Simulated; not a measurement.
A 144-atom cell of Mo on the Ti site in TiSi2 (Cmcm), charge 0, off equilibrium (a step of a relaxation). Level of theory: PBE, PAW (plane waves to 420 eV). 3×3×4 shifted k-points, no spin polarisation. The relaxation began from host sites. No random moves were made, so the site's symmetry is held.

```
144
Lattice="14.186 0.000 0.000 0.000 13.563 0.000 0.000 0.000 10.740" Properties=species:S:1:pos:R:3 pbc="T T T"
Mo     0.000     1.399     2.685
Ti     0.000    12.163     0.895
Ti     1.773     5.382     0.895
Ti     1.773     8.180     2.685
Si     0.000     3.387     0.895
Si     0.000     5.979     2.685
Si     0.000     7.584     0.895
Si     0.000    10.176     2.685
Si     1.773     0.803     0.895
Si     1.773     3.394     2.685
Si     1.773    10.168     0.895
Si     1.773    12.760     2.685
Ti     0.000     1.399     6.265
Ti     0.000    12.163     4.475
Ti     1.773     5.382     4.475
Ti     1.773     8.180     6.265
Si     0.000     3.387     4.475
Si     0.000     5.979     6.265
Si     0.000     7.584     4.475
Si     0.000    10.176     6.265
Si     1.773     0.803     4.475
Si     1.773     3.394     6.265
Si     1.773    10.168     4.475
Si     1.773    12.760     6.265
Ti     0.000     1.399     9.845
Ti     0.000    12.163     8.055
Ti     1.773     5.382     8.055
Ti     1.773     8.180     9.845
Si     0.000     3.387     8.055
Si     0.000     5.979     9.845
Si     0.000     7.584     8.055
Si     0.000    10.176     9.845
Si     1.773     0.803     8.055
Si     1.773     3.394     9.845
Si     1.773    10.168     8.055
Si     1.773    12.760     9.845
Ti     3.546     1.399     2.685
Ti     3.546    12.163     0.895
Ti     5.320     5.382     0.895
Ti     5.320     8.180     2.685
Si     3.546     3.387     0.895
Si     3.546     5.979     2.685
Si     3.546     7.584     0.895
Si     3.546    10.176     2.685
Si     5.320     0.803     0.895
Si     5.320     3.394     2.685
Si     5.320    10.168     0.895
Si     5.320    12.760     2.685
Ti     3.546     1.399     6.265
Ti     3.546    12.163     4.475
Ti     5.320     5.382     4.475
Ti     5.320     8.180     6.265
Si     3.546     3.387     4.475
Si     3.546     5.979     6.265
Si     3.546     7.584     4.475
Si     3.546    10.176     6.265
Si     5.320     0.803     4.475
Si     5.320     3.394     6.265
Si     5.320    10.168     4.475
Si     5.320    12.760     6.265
Ti     3.546     1.399     9.845
Ti     3.546    12.163     8.055
Ti     5.320     5.382     8.055
Ti     5.320     8.180     9.845
Si     3.546     3.387     8.055
Si     3.546     5.979     9.845
Si     3.546     7.584     8.055
Si     3.546    10.176     9.845
Si     5.320     0.803     8.055
Si     5.320     3.394     9.845
Si     5.320    10.168     8.055
Si     5.320    12.760     9.845
Ti     7.093     1.399     2.685
Ti     7.093    12.163     0.895
Ti     8.866     5.382     0.895
Ti     8.866     8.180     2.685
Si     7.093     3.387     0.895
Si     7.093     5.979     2.685
Si     7.093     7.584     0.895
Si     7.093    10.176     2.685
Si     8.866     0.803     0.895
Si     8.866     3.394     2.685
Si     8.866    10.168     0.895
Si     8.866    12.760     2.685
Ti     7.093     1.399     6.265
Ti     7.093    12.163     4.475
Ti     8.866     5.382     4.475
Ti     8.866     8.180     6.265
Si     7.093     3.387     4.475
Si     7.093     5.979     6.265
Si     7.093     7.584     4.475
Si     7.093    10.176     6.265
Si     8.866     0.803     4.475
Si     8.866     3.394     6.265
Si     8.866    10.168     4.475
Si     8.866    12.760     6.265
Ti     7.093     1.399     9.845
Ti     7.093    12.163     8.055
Ti     8.866     5.382     8.055
Ti     8.866     8.180     9.845
Si     7.093     3.387     8.055
Si     7.093     5.979     9.845
Si     7.093     7.584     8.055
Si     7.093    10.176     9.845
Si     8.866     0.803     8.055
Si     8.866     3.394     9.845
Si     8.866    10.168     8.055
Si     8.866    12.760     9.845
Ti    10.639     1.399     2.685
Ti    10.639    12.163     0.895
Ti    12.412     5.382     0.895
Ti    12.412     8.180     2.685
Si    10.639     3.387     0.895
Si    10.639     5.979     2.685
Si    10.639     7.584     0.895
Si    10.639    10.176     2.685
Si    12.412     0.803     0.895
Si    12.412     3.394     2.685
Si    12.412    10.168     0.895
Si    12.412    12.760     2.685
Ti    10.639     1.399     6.265
Ti    10.639    12.163     4.475
Ti    12.412     5.382     4.475
Ti    12.412     8.180     6.265
Si    10.639     3.387     4.475
Si    10.639     5.979     6.265
Si    10.639     7.584     4.475
Si    10.639    10.176     6.265
Si    12.412     0.803     4.475
Si    12.412     3.394     6.265
Si    12.412    10.168     4.475
Si    12.412    12.760     6.265
Ti    10.639     1.399     9.845
Ti    10.639    12.163     8.055
Ti    12.412     5.382     8.055
Ti    12.412     8.180     9.845
Si    10.639     3.387     8.055
Si    10.639     5.979     9.845
Si    10.639     7.584     8.055
Si    10.639    10.176     9.845
Si    12.412     0.803     8.055
Si    12.412     3.394     9.845
Si    12.412    10.168     8.055
Si    12.412    12.760     9.845
```

**Question.** Which atoms (counted from 1) feel the largest forces, and how much energy is released by the end of this relaxation?

**Answer.** 
| atom | Fx | Fy | Fz | size (eV/Å) |
|---|---|---|---|---|
| Mo1 | 0.00 | 0.78 | 0.00 | 0.78 |
| Si12 | 0.03 | -0.25 | 0.00 | 0.25 |
| Si120 | -0.03 | -0.25 | 0.00 | 0.25 |
Relaxation lowers the energy by 0.061 eV.
